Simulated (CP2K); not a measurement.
Band structure of SrClF (P4/nmm, 6 atoms in the cell).

```xyz
6
Lattice="4.1296 0.0000 0.0000 0.0000 4.1296 0.0000 0.0000 0.0000 6.9766" Properties=species:S:1:pos:R:3 pbc="T T T"
Sr     0.0000     2.0648     5.5778
Sr     2.0648     0.0000     1.3988
Cl     2.0648     0.0000     4.4992
Cl     0.0000     2.0648     2.4774
F      2.0648     2.0648     0.0000
F      0.0000     0.0000     0.0000
```

Method: CP2K 2026.2 with PBEsol, GPW, DZVP-MOLOPT-SR-GTH basis, GTH-PBE potentials (GTH_POTENTIALS).

Settings: CUTOFF = 550 Ry; REL_CUTOFF = 40 Ry; SMEAR/METHOD = FERMI_DIRAC; ELECTRONIC_TEMPERATURE = 116.05 K; KPOINTS/SCHEME = MONKHORST-PACK 7 7 4; GAMMA_CENTERED = T; XC_FUNCTIONAL = PBE:PBESOL; Sr/BASIS_SET = DZVP-MOLOPT-SR-GTH-q10; Sr/POTENTIAL = GTH-PBE-q10; Cl/BASIS_SET = DZVP-MOLOPT-SR-GTH-q7; Cl/POTENTIAL = GTH-PBE-q7; F/BASIS_SET = DZVP-MOLOPT-SR-GTH-q7; F/POTENTIAL = GTH-PBE-q7; METHOD = GPW.

The starting cell comes from a database of computed structures (which also holds hypothetical and non-ambient phases and stackings), without a prior relaxation at this level. Values carry the incompleteness of an atom-centred basis. The potentials were made for another functional than the one used.

Question: Predict the gap along the standard path and the places of the band edges.

Answer: The gap along the path is 5.88 eV, direct at Γ to within 0.01 eV.

Levels in eV from the top of the valence band on the SCF mesh, bands 21 to 25:
```
point     21     22     23     24    25
-----  -----  -----  -----  -----  ----
Γ      -0.93   0.00   0.00   0.00  5.88
X      -0.64  -0.64  -0.29  -0.29  7.20
M      -0.69  -0.69  -0.37  -0.37  7.90
Z      -0.79  -0.61  -0.05  -0.05  7.04
R      -0.60  -0.60  -0.15  -0.15  7.40
A      -0.56  -0.56  -0.45  -0.45  8.29
```

Higher empty bands are left out: an atom-centred basis made for the valence describes them poorly.
